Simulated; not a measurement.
## Ca₂ZnN₂ (I4/mmm, No. 139)

The numbers are results of PBE0 (plane waves, PAW), not measurements.

Numerical settings: plane-wave cutoff 460 eV, 8×8×8 k mesh, Fermi–Dirac smearing 0.01 eV, scalar-relativistic PAW data made under PBE.

Cell: measured lattice: a = b = 3.5835 Å, c = 12.6583 Å, α = β = γ = 90.00°.

```yaml
band_gap: 2.34 eV (indirect)
smallest_direct_gap_on_the_k_points_sampled: 2.57 eV
```

Measured, for comparison: band gap 1.6 eV (temperature not stated, no zero-point or thermal correction; as tabulated in Kumar and Gautam (2023), arXiv:2209.12458). Computed (rounded) less measured: band gap +0.74 eV.

Note: cell and atoms aren't relaxed at this level (largest force component 0.27 eV/Å, pressure -1.5 GPa).

Static lattice: no zero-point or thermal effects.

Cost on a shared machine: roughly 8 core-minutes.
